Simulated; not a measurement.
Base system: YN in the rock salt structure (space group Fm-3m, No. 225; a = 4.9060 Å). Axes: x, y, z lie along the cube axes.

The values are results of PBE (PAW; 420 eV plane waves; spin-orbit coupling left out), earlier PAW set, not measurements.

The change: an isotropic linear strain of +2.04 %; the atoms relax in the strained cell.

Problem. Predict the stress tensor and what it implies for the stiffness.

Solution. Stress of the strained cell less that of the base (GPa, compression positive):
```
  -8.49    0.00    0.00
   0.00   -8.49    0.00
   0.00    0.00   -8.49
```

Then B = −ΔP/(ΔV/V₀) with ΔV/V₀ = 0.0625 gives secant stiffness values (nonlinear terms included at this strain): B ≈ 136 GPa.

As a check, the harmonic strain energy −½ V₀ Δσ:ε is 24 meV/atom; the computed energy rise is 26 meV/atom.

No phonon test of stability was made.
